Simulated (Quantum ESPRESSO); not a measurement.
Convergence study of the SCF threshold for ZnS (R3m, 2 atoms in the cell)

```xyz
2
Lattice="1.9223 -1.1098 3.1391 0.0000 2.2197 3.1391 -1.9223 -1.1098 3.1391" Properties=species:S:1:pos:R:3 pbc="T T T"
Zn     0.0000     0.0000     0.0500
S      0.0000     0.0000     2.3543
```

Computed with PBE, GBRV 1.5 ultrasoft (PBE) pseudopotentials (plane waves; Quantum ESPRESSO).

Base settings: ecutwfc = 50 Ry; ecutrho = 250 Ry; occupations = smearing; smearing = fermi-dirac; degauss = 0.00147 Ry; potentials = {Zn: zn_pbe_v1.uspp.F.UPF, S: s_pbe_v1.4.uspp.F.UPF}; K_POINTS = automatic 6 6 6 0 0 0; conv_thr = 1e-10 Ry; mixing_beta = 0.7.

The mesh stays at the base's, so the ladder's end is converged at best in this setting alone.

Only quantities that move along the ladder and can be compared are tabulated.

The count of work is k-points × plane waves × bands × iterations; it is no time. 

The starting cell has typed, rounded lattice constants, without a prior relaxation at this level. Its lattice was rescaled by up to half a per cent. One atom was moved a little off its site on purpose.

Steps (conv_thr): 0.0073 Ry; 0.00073 Ry; 7.3e-05 Ry; 7.3e-06 Ry; 7.3e-07 Ry; 7.3e-08 Ry; 7.3e-09 Ry; 7.3e-10 Ry; 1e-10 Ry; 7.3e-12 Ry; 7.3e-14 Ry.

Q: What is the coarsest conv_thr that holds the free energy within 5 meV/atom of the last step, with all finer ones?

A: 0.00073 Ry, at 0.36 of the last step's count of work; the step before is off by 11 meV/atom.

Q: What is the coarsest conv_thr that holds the gap on the mesh within 0.02 eV of the last step, with all finer ones?

A: 0.00073 Ry, at 0.36 of the last step's count of work; the step before is off by 0.072 eV.

Q: What is the coarsest conv_thr that holds the forces within 0.01 eV/Å of the last step, with all finer ones?

A: 7.3e-05 Ry; the step before is off by 0.027 eV/Å.

```tsv
conv_thr	free energy less the last step's (meV/atom)	largest difference of a force vector from the last step's (eV/Å)	gap on the mesh (eV)	count of work / last
0.0073 Ry	10.65	0.019	1.929	0.27
0.00073 Ry	0.36	0.027	2.009	0.36
7.3e-05 Ry	0.02	0.001	2.001	0.45
7.3e-06 Ry	0.02	0.001	2.001	0.45
7.3e-07 Ry	0.00	0.001	2.000	0.55
7.3e-08 Ry	0.00	0.000	2.001	0.64
7.3e-09 Ry	0.00	0.000	2.001	0.73
7.3e-10 Ry	0.00	0.000	2.001	0.73
1e-10 Ry	0.00	0.000	2.001	0.73
7.3e-12 Ry	0.00	0.000	2.001	1.0
7.3e-14 Ry	0.00	0.000	2.001	1.0
```
